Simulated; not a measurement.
Consider Mg₂Ge in the anti-fluorite structure (space group Fm-3m, No. 225).

```
Mg2Ge
1.0
    0.00000     3.21062     3.21062
    3.21062     0.00000     3.21062
    3.21062     3.21062     0.00000
Ge Mg
1 2
Direct
  0.00000   0.00000   0.00000
  0.25000   0.25000   0.25000
  0.75000   0.75000   0.75000
```

Cartesian axes are those of the cell as printed.

The values are results of PBE, PAW, 420 eV (scalar-relativistic without spin-orbit coupling), not measurements.

Base values:

- Shortest interatomic distance: 2.780 Å

The change: strain tensor (xx, yy, zz, yz, xz, xy) = (+2.14, −0.92, −0.22, +0.71, +0.59, +0.71) %, atoms relaxed at fixed cell.

Q: Estimate the effect on the shortest interatomic distance and energy relative to the base.

A: The shortest interatomic distance falls by 0.003 Å to 2.777 Å; the energy goes up by 4.8 meV/atom.

Whether these cells are dynamically stable was not tested. The final runs are not spin-polarised.
